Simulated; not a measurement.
The parent structure is ZrSiO₄ (space group I4_1/amd, No. 141).

```cif
data_O8Si2Zr2
_chemical_formula_sum 'O8 Si2 Zr2'
_space_group_name_H-M_alt 'P 1'
_space_group_IT_number 1
_cell_length_a 5.55881
_cell_length_b 5.55881
_cell_length_c 5.55881
_cell_angle_alpha 106.870
_cell_angle_beta 106.870
_cell_angle_gamma 114.810
loop_
_space_group_symop_operation_xyz
  'x, y, z'
loop_
_atom_site_label
_atom_site_type_symbol
_atom_site_fract_x
_atom_site_fract_y
_atom_site_fract_z
_atom_site_occupancy
O1 O 0.13685 0.32089 0.81595 1
O2 O 0.61315 0.92911 0.68405 1
O3 O 0.24506 0.92911 0.31595 1
O4 O 0.50494 0.32089 0.18405 1
O5 O 0.67911 0.86315 0.18405 1
O6 O 0.07089 0.75494 0.68405 1
O7 O 0.07089 0.38685 0.31595 1
O8 O 0.67911 0.49506 0.81595 1
Si1 Si 0.50000 0.50000 0.00000 1
Si2 Si 0.25000 0.75000 0.50000 1
Zr1 Zr 0.75000 0.25000 0.50000 1
Zr2 Zr 0.00000 0.00000 0.00000 1
```

The values are results of an electronic-structure code, r2SCAN, PAW, cutoff 500 eV, no SOC, earlier PAW set, not measurements.

One change was made to it. Results:

```csv
quantity,base,after
volume per atom,10.95 Å³,9.86 Å³
c/a ratio,0.904,0.915
```

Task: What was done to the base?
(A) pressure −1 GPa
(B) pressure 3 GPa
(C) pressure 30 GPa
(D) pressure 100 GPa
(E) pressure 15 GPa

Result: C, pressure 30 GPa. For comparison, the volume per atom in the other runs: pressure 3 GPa gives 10.80 Å³; pressure 15 GPa gives 10.33 Å³; pressure −1 GPa gives 11.00 Å³; pressure 100 GPa gives 8.50 Å³.

Load acts through the strain it causes; cell and atoms are relaxed under it. Stability against distortions was not tested. No other phases were tried under pressure.
